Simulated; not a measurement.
Zr on the 1x1 (0001) surface of hcp Ru, one in a 2x2 cell, energies for each (25.7 Å²). Energies are against an atom of hcp Zr, without zero-point or thermal terms; each row is named by its start. No converged result for: 1 more start.

Calculation: PBE (plane waves to 420 eV, PAW).

Slab: 17 atoms, 6.3 Å thick at the start under the adsorbate (thin: gaps and levels are the slab's own); k 6x6x1, smearing 0.1 eV, dipole-corrected; 8 atoms held, the rest relaxed; each run with such symmetry as its start has; spin-polarised, no spin-orbit, no U, no dispersion correction.

A negative adsorption energy means that the adsorbate is more stable on the surface than in its reference. Starts that drift may end in the same place. Heights count from the host atoms within 0.3 Å of the top one.

| starting site | E_ads (eV) | height (Å) | nearest host atom (Å) | bonded to | Δ work function (eV) | lateral drift (Å) | moment (μB) |
|---|---|---|---|---|---|---|---|
| hollow Ru-Ru-Ru | ___ | 1.89 | Ru 2.51 | 3 Ru | -2.47 | 0.0 | 0.0 |
| hollow Ru-Ru-Ru over Ru at depth 2.1 Å | -0.68 | 1.88 | Ru 2.50 | 3 Ru | -2.47 | 0.0 | 0.0 |
| bridge Ru-Ru (span 2.7 Å) | -0.68 | 1.88 | Ru 2.50 | 3 Ru | -2.47 | 0.8 | 0.0 |

**Question.** Some entries are withheld; supply them.

**Answer.** 
- hollow Ru-Ru-Ru, E_ads (eV): -0.45
